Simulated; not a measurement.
A set of related cells and their Si–C–Si angle.

Cell A: SiC (Pm-3n), 12 atoms in the cell; this is a structure built by hand that this text hasn't matched to a measured one, k-point mesh 6×6×6 on the run's own vectors.
```xyz
12
Lattice="5.3571 0.0000 0.0000 0.0000 5.3571 0.0000 0.0000 0.0000 5.3571" Properties=species:S:1:pos:R:3 pbc="T T T"
C      1.3393     0.0000     2.6785
C      4.0178     0.0000     2.6785
C      2.6785     1.3393     0.0000
C      2.6785     4.0178     0.0000
C      0.0000     2.6785     1.3393
C      0.0000     2.6785     4.0178
Si     0.0000     1.3393     2.6785
Si     0.0000     4.0178     2.6785
Si     1.3393     2.6785     0.0000
Si     4.0178     2.6785     0.0000
Si     2.6785     0.0000     4.0178
Si     2.6785     0.0000     1.3393
```

Cell B: SiC (Fm-3c), 48 atoms in the cell; this is a structure built by hand that this text hasn't matched to a measured one, k-point mesh 4×4×4 on the run's own vectors.
```
CELL_PARAMETERS angstrom
     10.17199     0.00000     0.00000
      5.08600     8.80920     0.00000
      5.08600     2.93640     8.30540
ATOMIC_POSITIONS crystal
  C  0.28120 0.91532 0.08468
  C  0.78120 0.41532 0.21880
  Si 0.40676 0.77760 0.22240
  Si 0.90676 0.27760 0.09324
  C  0.71880 0.08468 0.91532
  Si 0.09324 0.72240 0.90676
  Si 0.59324 0.22240 0.77760
  C  0.21880 0.58468 0.78120
  C  0.08468 0.28120 0.91532
  C  0.21880 0.78120 0.41532
  Si 0.22240 0.40676 0.77760
  Si 0.09324 0.90676 0.27760
  C  0.91532 0.71880 0.08468
  Si 0.90676 0.09324 0.72240
  Si 0.77760 0.59324 0.22240
  C  0.78120 0.21880 0.58468
  Si 0.27760 0.09324 0.90676
  C  0.91532 0.08468 0.28120
  C  0.41532 0.21880 0.78120
  Si 0.77760 0.22240 0.40676
  Si 0.72240 0.90676 0.09324
  Si 0.22240 0.77760 0.59324
  C  0.58468 0.78120 0.21880
  C  0.08468 0.91532 0.71880
  Si 0.77760 0.40676 0.59324
  Si 0.27760 0.90676 0.72240
  C  0.91532 0.28120 0.71880
  C  0.41532 0.78120 0.58468
  Si 0.22240 0.59324 0.40676
  C  0.58468 0.21880 0.41532
  C  0.08468 0.71880 0.28120
  Si 0.72240 0.09324 0.27760
  Si 0.59324 0.77760 0.40676
  Si 0.72240 0.27760 0.90676
  C  0.71880 0.91532 0.28120
  C  0.58468 0.41532 0.78120
  Si 0.40676 0.22240 0.59324
  C  0.41532 0.58468 0.21880
  C  0.28120 0.08468 0.71880
  Si 0.27760 0.72240 0.09324
  C  0.78120 0.58468 0.41532
  Si 0.40676 0.59324 0.77760
  Si 0.90676 0.72240 0.27760
  C  0.28120 0.71880 0.91532
  C  0.21880 0.41532 0.58468
  C  0.71880 0.28120 0.08468
  Si 0.09324 0.27760 0.72240
  Si 0.59324 0.40676 0.22240
```

Cell C: SiC (Fd-3), 48 atoms in the cell; this is a structure built by hand that this text hasn't matched to a measured one, k-point mesh 4×4×4 on the run's own vectors.
```xyz
48
Lattice="10.5872 0.0000 0.0000 5.2936 9.1688 0.0000 5.2936 3.0563 8.6444" Properties=species:S:1:pos:R:3 pbc="T T T"
C      8.8438     3.0091     7.3249
C     11.2714     3.7044     0.3953
C      7.0279     8.9575     3.3608
Si    14.1916     5.9987     1.2208
Si    12.2908     4.2479     8.3526
Si     9.8242    10.7150     5.2487
C      3.6969     4.2313     1.8855
C      9.7563     8.4359     1.8855
C     10.3679     1.0859     1.8855
Si    10.7673    10.1538     8.3526
Si    17.6013     9.0564     5.2487
Si    11.3332     7.6323     1.2208
C      7.0369     7.9091     0.3953
C      4.6094     1.6075     3.3608
C      8.8529     6.1544     7.3249
Si    15.7006    11.2595     6.7889
Si     8.8666     7.9673     6.7889
Si    15.1347     3.6950     6.7889
C     12.1839     3.1881     3.3608
C      6.1244     4.5896     7.3249
C      5.5128     2.1396     0.3953
Si    12.2763     3.1505     5.2487
Si    14.1771     9.2909     1.2208
Si    16.6437     8.5202     8.3526
C      8.9905     9.0369     5.2836
C     11.4180     3.7891     6.7589
C     12.3214     6.0706     1.3194
Si     8.8980     9.0745     3.3957
Si    12.3077     4.2577     1.8555
Si     9.8411     4.5927     7.4236
C     12.3305     9.2159     1.3194
C     16.5649    10.6175     5.2836
C     10.8064    11.1391     6.7589
Si    10.4070     2.0712     0.2918
Si     8.8835     7.9771     0.2918
Si     4.5306     3.7048     0.2918
C     14.1374     4.3159     8.2490
C      9.9030     8.5206     8.2490
C     15.6615    10.0854     8.2490
Si     6.9828     6.2263     7.4236
Si     3.5730     3.1686     3.3957
Si     6.0396     8.5300     1.8555
C     17.4775     7.9937     6.7589
C     15.0499     7.6354     1.3194
C     14.1465     3.2675     5.2836
Si     5.4738     0.9655     1.8555
Si     6.9972     2.9341     7.4236
Si    11.3501     1.5100     3.3957
```

Plane-wave PAW calculations with the program, its default PAW set. Each column's cells are at rest at that level. Cells are local rest points, mostly with their start's symmetry. Larger cells are relaxed from a start prepared with the learned potential CHGNet, on a coarser mesh till forces fall under 0.03 eV/Å, which some starts already meet. The meshes named are those of the closing points. Atoms count as bonded under 1.18 times the sum of their covalent radii (1.35 for H and a metal); two metal atoms count in their first shell alone, and not where both have two or more other neighbours. Mean, with the range where angles differ.

Values (°):

| cell | PBE | r2SCAN (own geometry) |
|---|---|---|
| A | 110.0 (90.0 to 120.0) | 110.0 (90.0 to 120.0) |
| B | 106.9 (86.3 to 138.8) | 106.9 (86.2 to 138.9) |
| C | 108.0 (86.2 to 145.1) | 107.9 (86.1 to 145.1) |

With PBE the value is lowest for B and highest for A. With r2SCAN (own geometry) the value is lowest for B and highest for A.
